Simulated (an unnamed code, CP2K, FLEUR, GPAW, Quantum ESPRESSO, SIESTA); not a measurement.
One structure in several programs: Mg (P-1, 2 atoms in the cell)

Self-consistent single point, at a second geometry (atoms moved at random). First geometry:

```yaml
crystal:
  lattice:
    - [1.64352, -2.84666, 0.00000]
    - [1.64352, 2.84666, 0.00000]
    - [0.00000, 0.00000, 5.33504]
  atoms:
    - { symbol: Mg, position: [0.33333, 0.66667, 0.25000] }
    - { symbol: Mg, position: [0.66667, 0.33333, 0.75000] }
```

Second geometry:
```yaml
crystal:
  lattice:
    - [1.64352, -2.84666, 0.00000]
    - [1.64352, 2.84666, 0.00000]
    - [0.00000, 0.00000, 5.33504]
  atoms:
    - { symbol: Mg, position: [0.32565, 0.66312, 0.25015] }
    - { symbol: Mg, position: [0.67435, 0.33688, 0.74986] }
```

Shared settings, as the unnamed code writes them: kpoints.mp_grid.grid = 12 12 6; scf.occupations.method = fermi_dirac; scf.occupations.width = 0.1 eV. Potentials and cutoffs stand in the table.

```json
[
 {"code": "Quantum ESPRESSO", "model": "PBE, SSSP 1.1.2 efficiency (PBE) pseudopotentials", "ΔF from the first geometry (meV/atom)": "0.3", "pressure (GPa)": "-2.64", "largest force (eV/Å)": "0.026", "cutoff": "35 Ry"},
 {"code": "unnamed code", "model": "PBE, default PAW files", "ΔF from the first geometry (meV/atom)": "0.3", "pressure (GPa)": "-2.52", "largest force (eV/Å)": "0.026", "cutoff": "420 eV"},
 {"code": "SIESTA", "model": "GGA PBE, numerical atomic orbitals TZP, PseudoDojo PBE standard norm-conserving potentials (rewritten from UPF to PSML)", "ΔF from the first geometry (meV/atom)": "1.1", "pressure (GPa)": "-0.98", "largest force (eV/Å)": "0.083", "cutoff": "grid 350 Ry"},
 {"code": "CP2K", "model": "PBE, GPW, DZVP-MOLOPT-SR-GTH basis, GTH-PBE potentials (GTH_POTENTIALS)", "ΔF from the first geometry (meV/atom)": "-0.5", "pressure (GPa)": "-1.55", "largest force (eV/Å)": "0.203", "cutoff": "grid 1000 Ry"},
 {"code": "GPAW", "model": "PBE, GPAW PAW datasets PBE (gpaw-data 1.0.1)", "ΔF from the first geometry (meV/atom)": "0.2", "pressure (GPa)": "-2.59", "largest force (eV/Å)": "0.026", "cutoff": "800 eV"},
 {"code": "FLEUR", "model": "PBE, all-electron FLAPW (FLEUR), scalar-relativistic valence", "ΔF from the first geometry (meV/atom)": "0.3", "pressure (GPa)": "–", "largest force (eV/Å)": "0.026", "cutoff": "Kmax 3.8 1/bohr"}
]
```

A dash marks a value that a program does not give, or that is left out as unsure.

The spread over the programs that give each value: ΔF from the first geometry within 1.6 meV/atom; pressure within 1.66 GPa; largest force within 0.177 eV/Å.

SIESTA and CP2K use small atom-centred bases, whose incompleteness enters pressures, forces and empty levels differently from a plane-wave cutoff. FLEUR treats all electrons, but the usual bases taken here (sphere radii, linearisation, local orbitals, empty states) were not tested for convergence, so the values are no reference for the others. The unnamed code's pressure is given at a fixed set of plane waves, as the other plane-wave codes print theirs. In the pressure, SIESTA (by 1.61) and CP2K (by 1.03) lie more than 1 GPa from the median of the plane-wave programs. In the force vectors, CP2K (by 0.181) lies more than 0.08 eV/Å from the median of the plane-wave programs. That force doesn't fit CP2K's own ΔF: symmetry forbids forces on the atoms in the first geometry (ideal hcp sites), and a force growing to 0.203 eV/Å over so small a shift would change the energy by more than is seen. CP2K's force and the negative sign of its ΔF are thus best read as numerical artefacts, not as a property of Mg or a plain effect of the basis.

The starting cell has typed, rounded lattice constants, without a prior relaxation at this level. Its lattice was rescaled by a random factor within 2.5 % of one. For this run, on top of that: atoms moved at random.

Keys are those of the unnamed code.
